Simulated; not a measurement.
Start of a relaxation of hcp Ti (0 0 1) on alpha quartz (0 0 1) (film strained to the substrate, started from cuts of the bulks and a machine-learned relaxation; slabs Si9O16 and Ti12, which can lie off the formulas), prepared with a machine-learned potential:…

```yaml
crystal:
  lattice:
    - [5.02113, 0.00000, 0.00071]
    - [-2.51056, 4.34842, 0.00262]
    - [1.67751, 0.74208, 25.81328]
  atoms:
    - { symbol: Si, position: [0.92307, 0.50690, 0.03074] }
    - { symbol: Si, position: [0.44171, 0.48789, 0.17948] }
    - { symbol: Si, position: [0.44921, 0.99234, 0.10688] }
    - { symbol: O, position: [0.51187, 0.80495, 0.15094] }
    - { symbol: O, position: [0.76386, 0.17374, 0.06856] }
    - { symbol: O, position: [0.36163, 0.22940, 0.13597] }
    - { symbol: O, position: [0.16346, 0.76816, 0.07299] }
    - { symbol: Si, position: [0.89147, 0.43712, 0.25102] }
    - { symbol: Si, position: [0.35353, 0.45612, 0.39387] }
    - { symbol: Si, position: [0.34210, 0.94647, 0.32245] }
    - { symbol: O, position: [0.15170, 0.37371, 0.22230] }
    - { symbol: O, position: [0.42968, 0.77931, 0.36655] }
    - { symbol: O, position: [0.62626, 0.11386, 0.27834] }
    - { symbol: O, position: [0.74772, 0.55401, 0.20780] }
    - { symbol: O, position: [0.26901, 0.19670, 0.35021] }
    - { symbol: O, position: [0.03709, 0.69615, 0.29475] }
    - { symbol: Si, position: [0.80488, 0.40482, 0.46541] }
    - { symbol: Si, position: [0.16625, 0.38569, 0.61422] }
    - { symbol: Si, position: [0.25926, 0.90056, 0.53801] }
    - { symbol: O, position: [0.06389, 0.33913, 0.43708] }
    - { symbol: O, position: [0.36600, 0.71921, 0.57654] }
    - { symbol: O, position: [0.53925, 0.08750, 0.49399] }
    - { symbol: O, position: [0.65773, 0.51939, 0.42266] }
    - { symbol: O, position: [0.17477, 0.12493, 0.57184] }
    - { symbol: O, position: [0.95439, 0.66343, 0.50891] }
    - { symbol: Ti, position: [0.14333, 0.95731, 0.67717] }
    - { symbol: Ti, position: [0.78861, 0.30614, 0.69088] }
    - { symbol: Ti, position: [0.48773, 0.65713, 0.68893] }
    - { symbol: Ti, position: [0.77544, 0.63003, 0.77526] }
    - { symbol: Ti, position: [0.43012, 0.95734, 0.77536] }
    - { symbol: Ti, position: [0.10590, 0.28420, 0.77396] }
    - { symbol: Ti, position: [0.06939, 0.93605, 0.86921] }
    - { symbol: Ti, position: [0.72465, 0.26369, 0.86899] }
    - { symbol: Ti, position: [0.39381, 0.60675, 0.86910] }
    - { symbol: Ti, position: [0.67621, 0.58414, 0.95386] }
    - { symbol: Ti, position: [0.36745, 0.93219, 0.96649] }
    - { symbol: Ti, position: [0.02152, 0.23579, 0.95567] }
```

These are PBE (plane waves to 420 eV, PAW) values and carry that method's errors. No spin–orbit coupling; the runs are not spin-polarised. Its k-point mesh 7×7×1, Fermi–Dirac width 0.05 eV.

Held fixed: cell quantities a, b, gamma; free forces relaxed under 0.04 eV/Å.

Task: What does it relax into, and how much energy is released?

Result: The energy falls by 2.226 eV, and the end has space group P1.

```yaml
crystal:
  lattice:
    - [5.01659, 0.00602, -0.21324]
    - [-2.50325, 4.33871, 0.34802]
    - [0.57701, 2.15841, 25.60017]
  atoms:
    - { symbol: Si, position: [0.90103, 0.62402, 0.02911] }
    - { symbol: Si, position: [0.31579, 0.51563, 0.17698] }
    - { symbol: Si, position: [0.37949, 0.11541, 0.10487] }
    - { symbol: O, position: [0.40276, 0.83289, 0.13834] }
    - { symbol: O, position: [0.72496, 0.40557, 0.08645] }
    - { symbol: O, position: [0.21288, 0.23499, 0.14174] }
    - { symbol: O, position: [0.17141, 0.98482, 0.05318] }
    - { symbol: Si, position: [0.77676, 0.43799, 0.25061] }
    - { symbol: Si, position: [0.26571, 0.36149, 0.39504] }
    - { symbol: Si, position: [0.23871, 0.89666, 0.32307] }
    - { symbol: O, position: [0.03485, 0.40646, 0.21958] }
    - { symbol: O, position: [0.33895, 0.70220, 0.36682] }
    - { symbol: O, position: [0.51790, 0.09426, 0.27827] }
    - { symbol: O, position: [0.62182, 0.58259, 0.20852] }
    - { symbol: O, position: [0.16396, 0.12598, 0.35115] }
    - { symbol: O, position: [0.92885, 0.66294, 0.29567] }
    - { symbol: Si, position: [0.73340, 0.27457, 0.46807] }
    - { symbol: Si, position: [0.21749, 0.20629, 0.61425] }
    - { symbol: Si, position: [0.17456, 0.76875, 0.53865] }
    - { symbol: O, position: [0.99173, 0.22676, 0.44050] }
    - { symbol: O, position: [0.19463, 0.54845, 0.59114] }
    - { symbol: O, position: [0.48918, 0.93773, 0.50091] }
    - { symbol: O, position: [0.57187, 0.39149, 0.42230] }
    - { symbol: O, position: [0.13286, 0.04432, 0.55813] }
    - { symbol: O, position: [0.88410, 0.54202, 0.50665] }
    - { symbol: Ti, position: [0.26510, 0.10228, 0.70538] }
    - { symbol: Ti, position: [0.04064, 0.51114, 0.67300] }
    - { symbol: Ti, position: [0.66898, 0.75942, 0.68358] }
    - { symbol: Ti, position: [0.86848, 0.65141, 0.78896] }
    - { symbol: Ti, position: [0.68690, 0.07671, 0.76897] }
    - { symbol: Ti, position: [0.27904, 0.47058, 0.77339] }
    - { symbol: Ti, position: [0.29131, 0.03722, 0.85569] }
    - { symbol: Ti, position: [0.87537, 0.21362, 0.87500] }
    - { symbol: Ti, position: [0.47391, 0.61839, 0.87035] }
    - { symbol: Ti, position: [0.88319, 0.61441, 0.93752] }
    - { symbol: Ti, position: [0.49369, 0.83160, 0.96283] }
    - { symbol: Ti, position: [0.22170, 0.20121, 0.97172] }
```
